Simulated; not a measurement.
The reference is NaI in the rock salt structure (space group Fm-3m, No. 225; a = 6.529 Å). Axes: x, y, z lie along the cube axes.

(Cell as relaxed with PBE.)

Levels (PAW): PBE (420 eV, without spin-orbit coupling); r2SCAN (500 eV, no SOC).

Each level relaxes its own structure.

```json
[
 {"base": "volume per atom", "PBE": "34.79 Å³", "r2SCAN": "33.70 Å³"},
 {"base": "lattice parameter a", "PBE": "6.529 Å", "r2SCAN": "6.460 Å"},
 {"base": "band gap", "PBE": "3.58 eV", "r2SCAN": "4.45 eV"}
]
```

One thing is altered: a free-standing slab of 1 layer (2 atoms, 2 a layer) is cut normal to the z axis, with 15 Å of vacuum and the in-plane cell held at bulk; forces were under the threshold from the start, so the atoms kept their bulk positions.

```tsv
quantity	PBE	r2SCAN
smallest direct gap	3.76 eV	4.61 eV
band gap	3.64 eV	4.49 eV
shift of the gap caused by the change	+0.06 eV	+0.04 eV
gap character	indirect, M → Γ	indirect, X → Γ
```

PBE's smallest direct gap lies 0.85 eV below r2SCAN's; PBE's band gap lies 0.85 eV below r2SCAN's; PBE's shift of the gap caused by the change lies 0.02 eV above r2SCAN's; they disagree on the gap character. Neither level is exact; r2SCAN is the comparison here, not a measurement.

With I present, leaving out spin-orbit coupling can change the band edges. Stability against distortions was not tested. Labels are those of the standard path for the cell's own space group.
